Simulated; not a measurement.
```yaml
crystal:
  lattice:
    - [-6.12952, 6.12679, 6.12679]
    - [6.12679, -6.12952, 6.12679]
    - [6.12679, 6.12679, -6.12952]
  atoms:
    - { symbol: Ga, position: [0.99720, 0.25001, 0.74880] }
    - { symbol: Ga, position: [0.00188, 0.50117, 0.48758] }
    - { symbol: Ga, position: [0.01296, 0.75079, 0.26461] }
    - { symbol: Ga, position: [0.26461, 0.01296, 0.75079] }
    - { symbol: Ga, position: [0.00018, 0.00018, 0.00018] }
    - { symbol: Ga, position: [0.24999, 0.23457, 0.49788] }
    - { symbol: Ga, position: [0.23457, 0.49788, 0.24999] }
    - { symbol: Ga, position: [0.49990, 0.74884, 0.75098] }
    - { symbol: Ga, position: [0.25001, 0.74880, 0.99720] }
    - { symbol: Ga, position: [0.48758, 0.00188, 0.50117] }
    - { symbol: Ga, position: [0.49788, 0.24999, 0.23457] }
    - { symbol: Ga, position: [0.75098, 0.49990, 0.74884] }
    - { symbol: Ga, position: [0.50117, 0.48758, 0.00188] }
    - { symbol: Ga, position: [0.74884, 0.75098, 0.49990] }
    - { symbol: Ga, position: [0.74880, 0.99720, 0.25001] }
    - { symbol: Ga, position: [0.75079, 0.26461, 0.01296] }
    - { symbol: Sb, position: [0.25017, 0.49802, 0.00231] }
    - { symbol: Sb, position: [0.25017, 0.75353, 0.74644] }
    - { symbol: As, position: [0.25051, 0.99814, 0.50257] }
    - { symbol: As, position: [0.50257, 0.25051, 0.99814] }
    - { symbol: Sb, position: [0.25041, 0.25041, 0.25041] }
    - { symbol: Sb, position: [0.49829, 0.49414, 0.75007] }
    - { symbol: Sb, position: [0.49414, 0.75007, 0.49829] }
    - { symbol: Sb, position: [0.75011, 0.00566, 0.00212] }
    - { symbol: Sb, position: [0.49802, 0.00231, 0.25017] }
    - { symbol: Sb, position: [0.74644, 0.25017, 0.75353] }
    - { symbol: Sb, position: [0.75007, 0.49829, 0.49414] }
    - { symbol: Sb, position: [0.00212, 0.75011, 0.00566] }
    - { symbol: Sb, position: [0.75353, 0.74644, 0.25017] }
    - { symbol: Sb, position: [0.00566, 0.00212, 0.75011] }
    - { symbol: Sb, position: [0.00231, 0.25017, 0.49802] }
    - { symbol: As, position: [0.99814, 0.50257, 0.25051] }
```

The mixing enthalpy is taken against the end members in the zinc blende type, relaxed in the same cell and mesh.

All values below come from PBE (plane waves to 420 eV, PAW). No spin–orbit coupling; with elements this heavy it can move edges by tenths of an eV. Its k-point mesh 3×3×3, Fermi–Dirac width 0.01 eV.

Q: Give the composition and order of this alloy cell, and its volume, bond lengths, mixing enthalpy and gap.

A: A 32-atom cell of Ga(As,Sb) started in the zinc blende structure, site fractions As 0.188, Sb 0.812, short-range order -0.03 among the nearest mixed sites (0 is random, a negative value favours unlike neighbours), space group R3 at the end, an ordered arrangement that its symmetry holds.
- volume per atom = 28.75 Å³
- Ga–Sb bonds = 2.683 Å on average, from 2.652 to 2.710 (52)
- As–Ga bonds = 2.533 Å on average, from 2.508 to 2.558 (12)
- mixing enthalpy per site of the mixed sublattice = 23 meV
- departure of the mean lattice parameter from Vegard's line = under 0.15 %, inside the noise of the relaxations
- PBE gap over the mesh and listed points off it = closed or nearly so
